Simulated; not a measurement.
Given:

```xyz
2
Lattice="0.0000 2.1160 2.1160 2.1160 0.0000 2.1160 2.1160 2.1160 0.0000" Properties=species:S:1:pos:R:3 pbc="T T T"
Ga     2.1160     2.1160     2.1160
N      0.0000     0.0000     0.0000
```

A single point on rocksalt GaN (the high-pressure phase, not the wurtzite ground state) with a change (P = −2 GPa), its geometry relaxed with PBEsol.

Level of theory: PBEsol, PAW, 420 eV (noncollinear with spin-orbit coupling). Settings: 13×13×13 k-points, 0.05 eV Fermi–Dirac smearing.

Q: Predict the gap character and band gap.

A: 
```json
{
 "gap_character": "indirect, K–Γ (52 % along) → X",
 "band_gap": "0.49 eV"
}
```

Single-point levels were not relaxed again; they use the geometry named. Relaxations keep the symmetry of their start, so a distortion to a lower symmetry or another phase is not found.
